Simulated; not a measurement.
# By hand: formation energy of TiS3 (P2₁/m) from the elements

Consider the formation energy of TiS3 (P2₁/m) from the elements. Reaction: 3 S (Fddd) + Ti (hcp) → TiS3 (P2₁/m). A negative value means that the right-hand side lies lower. The value is per atom of the solid.

TiS3 (P2₁/m), 8 atoms in the cell; this is a cell whose start was taken from, or built on, an entry of a structure database, and that this text hasn't matched to a measured one; spin state with PBE: run without spin. Conventional cell: a = 4.9036 Å, b = 3.3722 Å, c = 8.6836 Å, α = 90.00°, β = 97.21°, γ = 90.00°.

The program with PAW potentials; structures come from PBE+D3(BJ) relaxations, nuclei static, no net charge. The program runs with its default PAW set. Other levels take these structures. The lattices are those relaxed with PBE+D3(BJ), so at other levels the solids can be strained, which adds to the spread. Larger cells are relaxed from a start prepared with the learned potential CHGNet, on a coarser mesh till forces fall under 0.03 eV/Å, which some starts already meet. A dispersion term (D3(BJ), or D4 for r2SCAN) was computed beside these levels and is taken off wherever the name lacks it.

Total energies of the cells in eV, at zero smearing width. They compare only within one column; the weights balance every element.

```
cell          atoms  weight           PBE           LDA
------------  -----  ------  ------------  ------------
TiS3 (P2₁/m)      8   +16/3  -10419.39980  -10126.45665
S (Fddd)         32      −1  -28864.72933  -27823.41661
Ti (hcp)          2   −16/3   -4999.29879   -4900.59266
```

PBE: 16/3 × (-10419.39980) − (-28864.72933) − 16/3 × (-4999.29879) = -42.476 eV; dividing by 42.6667 atoms gives -1.00 eV/atom.

LDA: 16/3 × (-10126.45665) − (-27823.41661) − 16/3 × (-4900.59266) = -47.858 eV; dividing by 42.6667 atoms gives -1.12 eV/atom.

What follows from the PBE value: A formula unit of TiS3 has 4 atoms, so it forms with -0.9955 × 4 = -3.982 eV, or -384.2 kJ/mol at 96.485 kJ/mol per eV.
